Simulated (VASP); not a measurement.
# CaF2: transverse stress against strain

CaF2 (fluorite, Fm-3m, 13.323 Å³/atom and stress up to 0.11 GPa in the relaxed cell, cube axes along x, y and z) under an equal strain ε along x and y, with z held. PBEsol in VASP (plane waves, PAW), 600 eV, 10×10×10 Γ-centred mesh, Gaussian smearing 0.05 eV; ions are relaxed, or left where forces stay under 0.02 eV/Å, within the symmetry of each cell. Stress is positive for a compressed cell.

Here s stands for strain and y for stress zz.

| strain (%) | stress zz (GPa) |
|---|---|
| -3.00 | ? |
| -1.50 | 1.49 |
| -1.00 | 0.92 |
| -0.50 | 0.39 |
| 0.00 | -0.11 |
| 0.50 | -0.57 |
| 1.00 | -1.00 |
| 1.50 | -1.40 |

Fit y of the 7 rows that show it with a straight line. Means: s 0, y -0.040. About the means, the sum of products is -6.7350 and the sum of squares of s is 7.0000; the slope is their ratio. Least squares gives y = -0.040 - 0.9621·s. Residuals (row less fit): 0.087, -0.002, -0.051, -0.070, -0.049, 0.002, 0.083; standard error 0.070 (degrees of freedom: 5). The slope gives the elastic constant 2C12 = 96 ± 3 GPa (± standard error of the fit, which holds the terms cut off).

Question: What does the fit predict for y at s = -3.00, and how far is the calculated value from it?

Answer: y = -0.040 - 0.9621 × (-3.0) = 2.846 GPa. The calculation gives 3.44 GPa, 0.594 GPa above the prediction (12.3 % of the range of y in the table). The row lies outside the fitted rows, so this is an extrapolation. From the scatter of the fitted rows alone, a prediction at this place has a standard error of 0.109 GPa, so the miss is 5.4 times that.

A polynomial of degree 2 through the 12 other runs of the series gives 3.40 there, so most of the miss is curvature that the fit leaves out. Rows are the converged runs of the series near zero and its far end, less any whose ions stayed unrelaxed beside relaxed ones; series whose fitted rows scatter by over a few per cent of the range, as at a crossing or softening among them, aren't shown in this form. Most that stay on the fit to the last digits aren't either.
